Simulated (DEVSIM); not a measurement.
## CdTe p-i-n diode

System: CdTe p-i-n diode, at 300 K.

```
layer (left to right)  material  thickness (μm)  Nd (cm⁻³)  Na (cm⁻³)  τn (s)  τp (s)
---------------------  --------  --------------  ---------  ---------  ------  ------
1                          CdTe           0.240          -       2e17  6.8e-8  6.8e-8
2                          CdTe           0.640     3.2e12          -  6.8e-8    2e-8
3                          CdTe           0.340     3.5e17          -  6.8e-8  6.8e-8
```

Left contact: ohmic. Right contact: ohmic. Voltage is applied to the left contact. Recombination: SRH at mid-gap. Mobility is μmin + (μ − μmin)/(1 + (N/Nref)^α).

This is a model device: material constants are rounded textbook-type values typed into the input, and sizes, dopings and lifetimes were drawn at random. Values at 300 K.

| parameter | CdTe |
|---|---|
| gap (eV) | 1.5 |
| affinity (eV) | 4.28 |
| permittivity | 10.2 |
| Nc (cm⁻³) | 8e17 |
| Nv (cm⁻³) | 1.8e19 |
| μn (cm²/Vs) | 1000 |
| μp (cm²/Vs) | 80 |
| μn,min | 100 |
| μp,min | 10 |
| Nref,n | 1e17 |
| Nref,p | 1e17 |
| αn | 0.6 |
| αp | 0.6 |

DEVSIM, 1D drift-diffusion, Boltzmann statistics, complete ionisation; no tunnelling, impact ionisation, image-force lowering or self-heating.

The potential step across the device at zero bias is 1.362 V and the dark forward voltage at 1 A/cm² is 1.093 V. The dark forward voltage at 100 A/cm² is 1.218 V.

Dark forward current:

```csv
V (V),J (A/cm²)
0.05,1.6e-11
0.10,5.6e-11
0.15,1.7e-10
0.20,4.8e-10
0.25,1.3e-9
0.30,3.7e-9
0.35,1.0e-8
0.40,2.9e-8
0.45,8.1e-8
0.50,2.3e-7
0.55,6.5e-7
0.60,1.9e-6
0.65,5.4e-6
0.70,1.6e-5
0.75,4.8e-5
0.80,0.00015
0.85,0.00051
0.90,0.0019
0.95,0.0081
1.00,0.040
1.05,0.22
1.10,1.3
1.15,8.1
1.20,52
1.25,310
1.30,1600
1.35,5600
```

Small-signal capacitance in reverse bias (quasi-static):

| V (V) | C (nF/cm²) |
|---|---|
| -0.2 | 14.3 |
| -0.5 | 14.1 |
| -1 | 13.9 |
| -1.5 | 13.8 |
| -2 | 13.7 |
| -3 | 13.5 |
| -4 | 13.4 |
| -5 | 13.2 |
| -6.5 | 13.1 |
| -8 | 12.9 |
| -10 | 12.7 |
